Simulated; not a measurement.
```
NaI
1.0
    0.02807     3.26405     3.26405
    3.26405     0.02807     3.26405
    3.29212     3.29212     0.00000
Na I
1 1
Direct
  0.00000   0.00000   0.00000
  0.50000   0.50000   0.50000
```

No spin polarisation.

The values are results of PBE, scalar-relativistic without spin-orbit coupling, not measurements. k-mesh 9×9×9 (Γ-centred); smearing 0.05 eV (Fermi–Dirac).

Estimate the gap character.

Direct at Γ.

What electron mass does the calculation give?

0.27 mₑ (at Γ).

Predict the stress (xx, yy, zz, yz, xz, xy; compression positive).

(0.01, 0.01, 0.01, 0.00, 0.00, -0.12) GPa.

With I present, leaving out spin-orbit coupling can change the band edges. The cells carry an imposed strain or load. Masses are band curvatures over ±0.01 Å⁻¹ around the edge. Stability against distortions was not tested. The cell was made from NaI in the rock salt structure (space group Fm-3m, No. 225) by this change: tensor shear ε_xy = +0.86 %.
